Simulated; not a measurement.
The starting structures come from a database of crystals and need not be the phases stable at ambient conditions.

 Where the default PAW files enter, the runs use the earlier of the program's two default sets.

Crystal: LiNbO2 (P6_3/mmc, not sure to be the ambient phase, 8 atoms a cell, 9.7 Å³ an atom, -5 GPa at this level); both levels run on this one cell.

Complex bands along the normal of (001) by the program (plane waves, PAW, no spin-orbit coupling). r2SCAN gives a gap of 1.79 eV and a slowest mid-gap decay of 0.443 1/Å.

What does PBE give on the same cell, and what does that do to the current through 2 nm?

Gap 1.62 eV, κ = 0.421 1/Å. The mid-gap transmission through 2 nm changes by exp(2 × 20 × (0.443 − 0.421)) = a factor of 2.4 against r2SCAN.

The program is a quantum-chemistry and plane-wave code.
